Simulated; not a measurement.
HgSe under a change: pressure −2 GPa

Consider HgSe in the zinc blende structure (space group F-43m, No. 216; a = 6.133 Å).

One thing is altered: a negative pressure, −2 GPa.

Calculations: PBEsol, scalar-relativistic without spin-orbit coupling. Settings: 9×9×9 k-points, 0.05 eV Fermi–Dirac smearing.

The volume per atom grows by 1.28 Å³ to 30.12 Å³ and the density falls by 0.34 g/cm³ (8.05 g/cm³ → 7.71 g/cm³). The enthalpy H = E + PV relative to the base's energy amounts to -0.37 eV/atom and the band gap stays zero.

Cost of the whole job for the changed cell (relaxation, final SCF and bands): about 25 core-seconds (a rough figure).

A case with no gap was solved on a k-mesh chosen for an insulator, which is coarse for it. Spin-orbit coupling, missing from the scalar runs, can matter with Hg. Load acts through the strain it causes; cell and atoms are relaxed under it. No phonon test of stability was made. All final runs are without spin polarisation. The zero gap is a property of the material: zinc blende HgSe is a semimetal with inverted bands, whose highest filled and lowest empty levels touch at Γ.
